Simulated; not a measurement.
Input for (SiC)7/(GaN)7 zinc blende (110) superlattice on SiC +2.0% (GaN held in this type, which need not be the stable form):

Input:
```yaml
crystal:
  lattice:
    - [3.158995913, 0.0, 0.0]
    - [0.0, 4.467381744, 0.0]
    - [0.0, 0.0, 22.105004038]
  atoms:
    - { symbol: Si, position: [0.0, -0.009783203, -0.001177237] }
    - { symbol: C, position: [0.5, 0.224531424, 0.000242258] }
    - { symbol: Si, position: [0.5, 0.480461196, 0.068295318] }
    - { symbol: C, position: [0.0, 0.727976489, 0.067168831] }
    - { symbol: Si, position: [0.0, -0.018986549, 0.137498454] }
    - { symbol: C, position: [0.5, 0.229006258, 0.137902968] }
    - { symbol: Si, position: [0.5, 0.480162099, 0.207348] }
    - { symbol: C, position: [0.0, 0.728487968, 0.207348] }
    - { symbol: Si, position: [0.0, -0.018986549, 0.277197546] }
    - { symbol: C, position: [0.5, 0.229006258, 0.276793032] }
    - { symbol: Si, position: [0.5, 0.480461196, 0.346400682] }
    - { symbol: C, position: [0.0, 0.727976489, 0.347527169] }
    - { symbol: Si, position: [0.0, -0.009783203, 0.415873237] }
    - { symbol: C, position: [0.5, 0.224531424, 0.414453742] }
    - { symbol: Ga, position: [0.5, 0.50350091, 0.485482143] }
    - { symbol: N, position: [0.0, 0.774736204, 0.485060832] }
    - { symbol: Ga, position: [0.0, 0.01922174, 0.560039404] }
    - { symbol: N, position: [0.5, 0.274167706, 0.561090966] }
    - { symbol: Ga, position: [0.5, 0.519638182, 0.633999086] }
    - { symbol: N, position: [0.0, 0.774139491, 0.633601006] }
    - { symbol: Ga, position: [0.0, 0.019999111, 0.707348] }
    - { symbol: N, position: [0.5, 0.274131125, 0.707348] }
    - { symbol: Ga, position: [0.5, 0.519638182, 0.780696914] }
    - { symbol: N, position: [0.0, 0.774139491, 0.781094994] }
    - { symbol: Ga, position: [0.0, 0.01922174, 0.854656596] }
    - { symbol: N, position: [0.5, 0.274167706, 0.853605034] }
    - { symbol: Ga, position: [0.5, 0.50350091, 0.929213857] }
    - { symbol: N, position: [0.0, 0.774736204, 0.929635168] }
basis:
  ecutwfc: 500
  ecutrho_ratio: 4
  xc_grid: 4
kpoints:
  mp_grid: { grid: [8, 5, 1] }
hamiltonian:
  xc: r2scan
  dispersion: none
  pseudopotentials: { kind: paw }
scf:
  n_extra_bands: 16
  occupations: { method: fermi_dirac, width: 0.01 }
  convergence: { dr2_threshold: 0.000000001 }
output:
  eigenstates:
    kpoints:
      - [0, 0, 0]
      - [0, 0, 0.5]
      - [0.5, 0.5, 0]
      - [0.5, 0, 0]
      - [0, 0.5, 0]
    e_range: [-4, 6]
    localisation: true
  eigenvalues: true
```

Level of theory: r2SCAN (plane waves to 500 eV, PAW). No spin–orbit coupling. Its k-point mesh 8×5×1, Fermi–Dirac width 0.01 eV.

**Question.** Write the closing report of this run, without the band table and long remarks, to eight decimals at most.

**Answer.** 
```
SCF converged after 10 iterations
Free energy (F): -35473.807273 eV
Harris-Foulkes:  -35473.807273 eV  (|F-HF|=1.53e-10)
Internal energy: -35473.807273 eV  (E = F + TS)
E sigma→0 (E₀):  -35473.807273 eV
Fermi energy:    10.413916 eV
--- Per-component energies (eV) ---
  E_band       = -7.119143
  E_kinetic    = 2662.729731
  E_local      = -39426.564053  (includes V_loc(G=0)·N_el)
  E_nonlocal   = 3680.273214
  E_hartree    = 19017.185353
  E_xc         = -1555.400250
  E_vxc        = -1827.084392  (∫ρ·V_xc dr)
  E_paw        = -19299.176468  (= ΣΔE_a)
  E_vpaw       = -3224.570531  (= ΣTr[D̂ρ^β])
  E_aug_tail   = -0.000103  (compensation charges beyond the density's cutoff)
  E_vtau       = 93.728027  (kinetic-family band-sum trace: ∫τ·v_τ [+ j·A + Jᵃ·Aᵃ] dr)
  E_ewald      = -547.367809
  E_core_change = -5.486888  (= ΣΔE_core)
  E_smearing   = 0.000000  (= −TS)
  E_closure    = 0.000000  (closes the sum)
  Σ components = -35473.807273   (vs F -35473.807273, Δ=0.00e0)
```

Cost: roughly 2.3 core-minutes.
